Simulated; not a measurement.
A calculation on AlB2-type AlB₂ returned lattice constant a 2.992 Å, lattice parameter c 3.269 Å, cohesive energy 5.33 eV/atom.

For reference: lattice constant a 3.006 Å (measured, 300 K, not corrected to a static lattice, Al-deficient sample, Al0.89B2; as tabulated in Loa et al. (2002), arXiv:cond-mat/0206051); lattice parameter c 3.255 Å (measured, 300 K, not corrected to a static lattice, Al-deficient sample, Al0.89B2; as tabulated in Loa et al. (2002), arXiv:cond-mat/0206051).

Q: Which level of theory produced these numbers?
A. LDA
B. PBEsol
C. PBE
D. PBE0

A: D, PBE0

The others give: PBEsol 2.997 Å, 3.266 Å, 5.79 eV/atom; LDA 2.974 Å, 3.231 Å, 6.18 eV/atom; PBE 3.007 Å, 3.290 Å, 5.35 eV/atom.

Unless a cell is named, each level is at its own relaxed cell (LDA 8.25, PBE 8.59, PBE0 8.45, PBEsol 8.47 Å³/atom).

The program's density-functional and Hartree–Fock values are scalar-relativistic unless marked +SOC, with PAW data made under PBE.
